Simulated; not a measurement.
Formation energies of neutral defects against the elements (O2 and S8 molecules, solid iodine, trigonal selenium, bcc metals, but for Mn an fcc-type layered antiferromagnet in place of its stable α phase), in monolayer 1H MoS2 (eV), each at one geometry relaxed with PBE and evaluated with PBE, r2SCAN. Cell and caveats: 48-site cell; 3×3×1 Γ-centred k-points; no spin–orbit coupling; no Hubbard U; energies good to tenths of an eV.

```json
[
 {"defect": "O on the S site", "x: PBE (eV)": "-1.21", "y: r2SCAN (eV)": "-1.22"},
 {"defect": "Nb on the Mo site", "x: PBE (eV)": "-0.25", "y: r2SCAN (eV)": "-0.41"},
 {"defect": "W on the Mo site", "x: PBE (eV)": "0.16", "y: r2SCAN (eV)": "0.20"},
 {"defect": "Cr on the Mo site", "x: PBE (eV)": "0.81", "y: r2SCAN (eV)": "1.19"},
 {"defect": "Mn on the Mo site", "x: PBE (eV)": "1.90", "y: r2SCAN (eV)": "2.30"},
 {"defect": "I on the S site", "x: PBE (eV)": "2.31", "y: r2SCAN (eV)": "2.41"},
 {"defect": "S vacancy", "x: PBE (eV)": "2.68", "y: r2SCAN (eV)": "2.98"},
 {"defect": "S on the Mo site", "x: PBE (eV)": "6.19", "y: r2SCAN (eV)": "6.55"},
 {"defect": "Se on the S site", "x: PBE (eV)": "0.32", "y: r2SCAN (eV)": "?"}
]
```

**Question.** Fit a straight line to the 8 complete rows and predict the last.

**Answer.** Means: x = 1.574, y = 1.750; Sxx = 36.839, Sxy = 39.010. Slope 39.010 / 36.839 = 1.06, intercept 1.750 − 1.06 × 1.574 = 0.08 eV; the rows scatter by 0.18 eV about the line, and R² = 1.00. Prediction: 0.08 + 1.06 × 0.32 = 0.42 eV. The calculation gave 0.39 eV, 0.03 eV below the line, within its scatter.
